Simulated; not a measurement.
**Polytypes of AlP**

Each stacking of close-packed layers was relaxed in full (another structure type may lie lower); h and c name layers with hexagonal and cubic neighbours, and n counts the layers along c. The k-point meshes leave errors of the order of half a meV per atom in these differences.

Values marked by level come from PBE (plane waves to 420 eV, PAW); HSE06 (plane waves to 420 eV, PAW). Geometries and values that name no level are of the first. Spin–orbit coupling is left out; PBE gaps are too small against experiment. HSE06 ran on meshes of its own (6×6×6); its edges and gaps are taken over the mesh and over extra points off it, mostly where PBE has its edges.

```
polytype (h, c layers)  hexagonality (%)  space group  a (Å)  c/(n a)  E − E(3C), PBE (meV/atom)  PBE gap (eV)  HSE06 gap (eV)
----------------------  ----------------  -----------  -----  -------  -------------------------  ------------  --------------
3C (c)                                 0        F-43m  3.895   0.8165                        0.0          1.63            2.32
10H (hccchhhccc)                      40         P3m1  3.892   0.8182                       +1.3             –               –
10H (hcccchhcch)                      40         P3m1  3.892   0.8182                       +1.3             –               –
9H (hcccchhhc)                        44         P3m1  3.891   0.8183                       +1.5             –               –
12R (hcch)                            50          R3m  3.891   0.8186                       +1.7          1.85               –
24R (hcccchhh)                        50          R3m  3.891   0.8186                       +1.8             –               –
24R (hchhchhh)                        75          R3m  3.889   0.8196                       +2.7             –               –
```
